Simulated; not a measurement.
Start from MoSe2 in the 2H-MoS2 type structure (space group P6_3/mmc, No. 194; a = 3.305 Å, c = 13.096 Å; layered, stacked along the Cartesian z axis). Axes: x lies along a and z along c of the hexagonal cell.

All numbers come from DFT with r2SCAN+rVV10, PAW potentials and a 500 eV plane-wave cutoff, spin-orbit coupling left out.

Before the change:

The pressure is 0.0 kbar.

One thing is altered: compressive biaxial strain of 3.43 % in the plane normal to [001], as in epitaxy on a mismatched substrate; the out-of-plane cell vector and the atoms relax.

Task: What does the calculation give for the pressure and ratio −ε⊥/ε∥ after the change?

Result: The pressure (mean of the normal stresses, compression positive) goes from zero to 58.2 kbar; the ratio −ε⊥/ε∥ comes out as 0.49.

Stability against distortions was not tested.
